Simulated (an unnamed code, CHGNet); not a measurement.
## Segregation of Fe: Al (fcc), Σ33 (225) [1-10] symmetric tilt

One Fe atom replaces one Al atom in a bicrystal of 48 atoms (one solute to 47 Å² of one boundary, a high coverage); atoms relaxed, cell held. Energies count from the site farthest from both boundaries, which lies only 3.9 Å away; negative means that the solute is drawn to the site. The cell is neutral. 

Levels: PBE (unnamed code, plane waves, PAW) and the machine-learned potential CHGNet 0.3.0. Scalar-relativistic, no spin-orbit coupling.

```json
[
 {"distance (Å)": "0.00", "PBE (eV)": "0.30", "CHGNet (eV)": "0.11"},
 {"distance (Å)": "0.00", "PBE (eV)": "0.58", "CHGNet (eV)": "0.29"},
 {"distance (Å)": "1.33", "PBE (eV)": "0.42", "CHGNet (eV)": "0.26"},
 {"distance (Å)": "1.40", "PBE (eV)": "0.48", "CHGNet (eV)": "0.16"},
 {"distance (Å)": "3.89", "PBE (eV)": "0.00", "CHGNet (eV)": "0.00"}
]
```
